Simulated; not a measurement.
## CsSnI3, pressure series

Consider CsSnI3 in the cubic perovskite structure (space group Pm-3m, No. 221; a = 6.031 Å).

Cell and atoms are relaxed at each pressure.

All numbers come from plane-wave PAW DFT at the LDA level (unnamed code 420 eV), no spin-orbit coupling.

Computed cases, in order: pressure −2 GPa; pressure −1 GPa; 0 GPa (base); pressure 0.3 GPa; pressure 0.7 GPa; pressure 1.5 GPa; pressure 3 GPa; pressure 5 GPa; pressure 7.5 GPa; pressure 10 GPa.

Question: Between which two neighbouring cases does the band gap open or close?

Answer: Between pressure −1 GPa (0.16 eV) and 0 GPa (base) (zero). The whole series: pressure −2 GPa: 0.47 eV; pressure −1 GPa: 0.16 eV; 0 GPa (base): zero; pressure 0.3 GPa: zero; pressure 0.7 GPa: zero; pressure 1.5 GPa: zero; pressure 3 GPa: zero; pressure 5 GPa: zero; pressure 7.5 GPa: zero; pressure 10 GPa: zero.

With I present, leaving out spin-orbit coupling can change the band edges. Load acts through the strain it causes; cell and atoms are relaxed under it. Stability against distortions was not tested. No other phases were tried under pressure. The final runs are not spin-polarised. Many cubic perovskites are stable only at high temperature; tilts and polar distortions were not tested. A zero or small gap of CsSnI3 can be the functional's error rather than a property of the material.
